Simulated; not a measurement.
Worked example: self-consistent single point of SrLaI4 (C2/c, 12 atoms in the cell) in the unnamed code.

Level of theory: PBEsol, default PAW files made with PBE (plane waves; the unnamed code).

The change in words: lattice scaled by 1.03; basis.ecutwfc: 420 eV → 250 eV. Reference geometry:
```yaml
crystal:
  lattice:
    - [5.20175, -7.54407, 0.00000]
    - [5.20175, 7.54407, 0.00000]
    - [-4.24674, 0.00000, 6.23168]
  atoms:
    - { symbol: Sr, position: [0.36411, 0.63589, 0.75000] }
    - { symbol: Sr, position: [0.63589, 0.36411, 0.25000] }
    - { symbol: I, position: [0.36766, 0.24110, 0.73459] }
    - { symbol: I, position: [0.75890, 0.63234, 0.76541] }
    - { symbol: I, position: [0.63234, 0.75890, 0.26541] }
    - { symbol: I, position: [0.24110, 0.36766, 0.23459] }
    - { symbol: I, position: [0.94483, 0.29881, 0.59047] }
    - { symbol: I, position: [0.70119, 0.05517, 0.90953] }
    - { symbol: I, position: [0.05517, 0.70119, 0.40953] }
    - { symbol: I, position: [0.29881, 0.94483, 0.09047] }
    - { symbol: La, position: [0.00076, 0.99924, 0.25000] }
    - { symbol: La, position: [0.99924, 0.00076, 0.75000] }
```

Reference input (self-consistent single point, DFT, PBEsol, plane waves, default PAW files made with PBE): basis.ecutwfc = 420 eV; kpoints.mp_grid.grid = 3 3 4; hamiltonian.xc = pbesol; hamiltonian.pseudopotentials = {kind: paw} (the program's default PAW files); scf.occupations.method = gaussian; scf.occupations.width = 0.2 eV. This run's input differs from it in these lines:

Unnamed-code input:
```diff
@@ -3,5 +3,5 @@
   lattice:
-    - [5.201748, -7.544073, 0.000000]
-    - [5.201748, 7.544073, 0.000000]
-    - [-4.246740, 0.000000, 6.231677]
+    - [5.357800, -7.770395, 0.000000]
+    - [5.357800, 7.770395, 0.000000]
+    - [-4.374142, 0.000000, 6.418627]
   atoms:
@@ -20,3 +20,3 @@
 basis:
-  ecutwfc: 420.0
+  ecutwfc: 250.0
 kpoints:
```

Log, with long lists cut:

```
SCF iter   1: F=—  HF=-78775.040650 eV  |F-HF|=—  |Δ(HF+E_count)|=         —  Δρ=8.00e-3  dr2=1.69e-1  ethr=1.77e-3  ⟨swp⟩=7.4  Hψ=5793  notcnv=0
all-band conjugate gradients solve this SCF's bands
preconditioner: auto → LDOS
SCF iter   2: F=—  HF=-78774.997043 eV  |F-HF|=—  |Δ(HF+E_count)|=   4.36e-2  Δρ=4.76e-3  dr2=1.82e-1  ethr=9.50e-5  ⟨swp⟩=2.0  Hψ=3073  notcnv=0
   [... lines left out ...]
SCF iter   5: F=—  HF=-78774.900679 eV  |F-HF|=—  |Δ(HF+E_count)|=   1.55e-4  Δρ=8.18e-5  dr2=5.33e-5  ethr=3.66e-7  ⟨swp⟩=2.0  Hψ=2777  notcnv=0
SCF iter   6: F=—  HF=-78774.900587 eV  |F-HF|=—  |Δ(HF+E_count)|=   9.25e-5  Δρ=2.05e-5  dr2=2.65e-6  ethr=3.00e-8  ⟨swp⟩=3.3  Hψ=3327  notcnv=0
SCF iter   7: F=—  HF=-78774.900588 eV  |F-HF|=—  |Δ(HF+E_count)|=   6.10e-7  Δρ=5.73e-6  dr2=2.34e-7  ethr=1.49e-9  ⟨swp⟩=2.1  Hψ=1895  notcnv=0
SCF iter   8: F=-78774.900588 eV  HF=-78774.900588 eV  |F-HF|=4.25e-8  |Δ(HF+E_count)|=   3.23e-8  Δρ=2.18e-6  dr2=5.54e-8  ethr=5.62e-11  ⟨swp⟩=10.8  Hψ=6868  notcnv=0
SCF 1 converged in 8 iterations: F = -78774.900588 eV  dr2 = 5.54e-8
Free energy (F): -78774.900588 eV
Internal energy: -78774.814273 eV  (E = F + TS)
E sigma→0 (E₀):  -78774.857430 eV
Entropy (-TS):   -0.086315 eV (-7.193 meV/atom)
Fermi energy:    7.680807 eV
--- Forces (eV/Å), atoms counted from 1 ---
  atom   1  Sr     0.00000000    -0.07543545     0.00000000
  atom   2  Sr    -0.00000000     0.07543545    -0.00000000
  atom   3  I     -0.29756197     0.26352147    -0.01862239
  atom   4  I      0.29756197     0.26352147     0.01862239
  atom   5  I      0.29756197    -0.26352147     0.01862239
  atom   6  I     -0.29756197    -0.26352147    -0.01862239
  atom   7  I      0.13393005    -0.32547373    -0.17828503
  atom   8  I     -0.13393005    -0.32547373     0.17828503
   [... lines left out ...]
  atom  12  La     0.00000000    -0.11448819     0.00000000
--- Stress (GPa, compression-positive) ---
       -3.664882       0.000000      -0.206081
        0.000000      -3.548016       0.000000
       -0.206081       0.000000      -3.701235
  P = ⅓ Tr σ = -3.6380 GPa (-36.380 kbar)
  The stress holds the Pulay correction. Without it, at fixed plane waves, as pw.x and ABINIT print it: P = -22.5003 GPa
```

The run converged in 8 iterations. Against the reference run the free energy goes up by 750 meV/atom, the pressure goes from -2.12 to -3.64 GPa and the largest force goes from 0.222 to 0.398 eV/Å.

The starting cell comes from a database of published, mostly measured structures (it also holds non-ambient and calculated ones), without a prior relaxation at this level. Its lattice was rescaled by a random factor within 2.5 % of one. For this run, on top of that: lattice scaled by 1.03. Spin-orbit coupling is off. The unnamed code's pressure includes its estimate of the finite-basis (Pulay) stress. Without the estimate this run gives -22.50 GPa. The cutoff lies below the one recommended for these files.
